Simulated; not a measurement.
## Polar-o ZrO₂ (model structure): equilibrium volume per atom by level of theory

No measured value is used here.

```csv
level (code),value (Å³/atom)
LDA,10.96
PBE,11.60
PBEsol,11.22
r²SCAN,11.39
```

The program's density-functional and Hartree–Fock values are scalar-relativistic unless marked +SOC, with PAW data made under PBE.

A model structure was made by putting elements into a prototype or built by hand; it is no filed structure, need not be a known phase, and can be a saddle point held by its symmetry.

The program is a quantum-chemistry and plane-wave code.
